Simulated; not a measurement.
Computed paths: interstitial Ga in crystalline InGaZnO4 (ordered Ga and Zn layers), charge state +3

Defect migration in crystalline InGaZnO4 (ordered Ga and Zn layers): interstitial Ga, charge state +3. These are PBE, PAW (plane waves to 420 eV) values and carry that method's errors.

189-site cell at the relaxed PBE lattice, one k-point at (0.167, 0.250, 0.250), smearing 0.01 eV, spin-restricted, no finite-size correction. No zero-point or tunnelling terms. The charge state is imposed; whether it is stable for some Fermi level was not computed. Sites that were not tried may lie lower.

Barriers: single points on a 2×2×2 k-point mesh shifted by half a step along c at the bands' geometries.

```tsv
Route	Start site over the lowest site run (eV)	Hop (Å)	Forward barrier (eV)	Backward barrier (eV)	Neighbours at the start	Neighbours at the saddle	Saddle order	Forward, on the band's own sampling (eV)
several atoms move together, Ga the farthest	0.00	1.56	0.86	0.49	O at 1.83, 3 O at 1.89 Å	2 O at 1.81, O at 1.84 Å	not checked, on a symmetry element	0.86
```

Paths come from nudged elastic bands with a climbing image.  A band can be held on a symmetry element, so unchecked saddle points there may be too high. A further band (several atoms move together, Ga the farthest, 2.66 Å) gave 0.49 eV forward on its own sampling, 0.86 eV above the lowest site run, but the program raised a warning about an end point of the band, so it is not taken as a result.

The whole set of runs took roughly 40 core-hours.
